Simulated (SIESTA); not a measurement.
A self-consistent single point of AlN (F-43m, 2 atoms in the cell) with SIESTA.

Method: LDA PW92, numerical atomic orbitals DZP, PseudoDojo LDA standard norm-conserving potentials (rewritten from UPF to PSML) (SIESTA 5.4.2).

The change in words: lattice scaled by 0.98. Reference geometry:
```
CELL_PARAMETERS angstrom
      0.00000     2.18399     2.18399
      2.18399     0.00000     2.18399
      2.18399     2.18399     0.00000
ATOMIC_POSITIONS crystal
  Al 0.00000 0.00000 0.00000
  N  0.75000 0.75000 0.75000
```

Reference input (self-consistent single point, DFT, LDA PW92, numerical atomic orbitals DZP, PseudoDojo LDA standard norm-conserving potentials (rewritten from UPF to PSML)): XC.functional = LDA; XC.authors = PW92; potentials = PseudoDojo LDA standard; PAO.BasisSize = DZP; PAO.EnergyShift = 0.01 Ry; MeshCutoff = 350 Ry; kgrid.MonkhorstPack = 7 7 7; OccupationFunction = FD; ElectronicTemperature = 10 K; MaxSCFIterations = 150; SCF.Mixer.Method = Pulay; SCF.Mixer.Weight = 0.25. This run's input differs from it in these lines:

```diff
@@ -10,7 +10,7 @@
 %endblock ChemicalSpeciesLabel
-LatticeConstant              3.088635 Ang
+LatticeConstant              3.026863 Ang
 %block LatticeVectors
-     0.000000000    0.707106861    0.707106861
-     0.707106861    0.000000000    0.707106861
-     0.707106861    0.707106861    0.000000000
+     0.000000000    0.707106665    0.707106665
+     0.707106665    0.000000000    0.707106665
+     0.707106665    0.707106665    0.000000000
 %endblock LatticeVectors
```

Log, with long lists cut:

```
        iscf     Eharris(eV)        E_KS(eV)     FreeEng(eV)     dDmax    Ef(eV) dHmax(eV)
   scf:    1     -338.659553     -346.903841     -346.903841  1.597253 -6.827445  7.734676
   scf:    2     -350.036528     -348.749654     -348.749654  0.072259 -5.921677  2.708514
   scf:    3     -349.087576     -349.000821     -349.000821  0.039486 -5.450471  0.074183
   scf:    4     -349.001961     -349.001534     -349.001534  0.018764 -5.424201  0.049274
   scf:    5     -349.001659     -349.001615     -349.001615  0.003018 -5.410399  0.001643
   scf:    6     -349.001615     -349.001615     -349.001615  0.000187 -5.410954  0.000502
   scf:    7     -349.001615     -349.001615     -349.001615  0.000013 -5.410841  0.000162
   scf:    8     -349.001615     -349.001615     -349.001615  0.000005 -5.410900  0.000001
SCF Convergence by DM+H criterion
max |DM_out - DM_in|         :     0.0000050812
max |H_out - H_in|      (eV) :     0.0000009804
SCF cycle converged after 8 iterations

Using DM_out to compute the final energy and forces

siesta: E_KS(eV) =             -349.0016

siesta: E_KS - E_eggbox =      -349.0016

siesta: Atomic forces (eV/Ang):
     1    0.000000    0.000000    0.000000
     2    0.000000    0.000000   -0.000000
   Tot    0.000000    0.000000    0.000000
   Max    0.000000
   Res    0.000000    sqrt( Sum f_i^2 / 3N )
   Max    0.000000    constrained

Stress tensor Voigt[x,y,z,yz,xz,xy] (kbar):     -104.75     -104.75     -104.75       -0.00       -0.00       -0.00
(Free)E + p*V (eV/cell)     -347.7195
Target enthalpy (eV/cell)     -349.0016

siesta: Program's energy decomposition (eV):
siesta: FreeEng =      -349.001615

   [... lines left out ...]
siesta:    -0.065380   -0.000000   -0.000000
siesta:    -0.000000   -0.065380   -0.000000
siesta:    -0.000000   -0.000000   -0.065380

siesta: Cell volume =         19.609345 Ang**3

siesta: Pressure (static):
siesta:                Solid            Molecule  Units
siesta:           0.00071208          0.00071208  Ry/Bohr**3
siesta:           0.06538044          0.06538044  eV/Ang**3
siesta:         104.75101723        104.75101723  kBar
```

The run converged in 8 iterations. Against the reference run the free energy goes up by 13.4 meV/atom, the pressure goes from -2.86 to 10.48 GPa and the gap on the mesh goes from 3.571 to 3.612 eV. This is the zincblende phase, not the wurtzite ground state. Its conduction band minimum lies at X, which the unshifted 7 × 7 × 7 mesh misses, so both gaps are too wide and their small change needn't be that of the true indirect gap.

The starting cell comes from a database of computed structures (which also holds hypothetical and non-ambient phases and stackings), without a prior relaxation at this level. For this run, on top of that: lattice scaled by 0.98. Values carry the incompleteness of an atom-centred basis. With a pressure of about 10 GPa the cell is away from its equilibrium volume at this level.
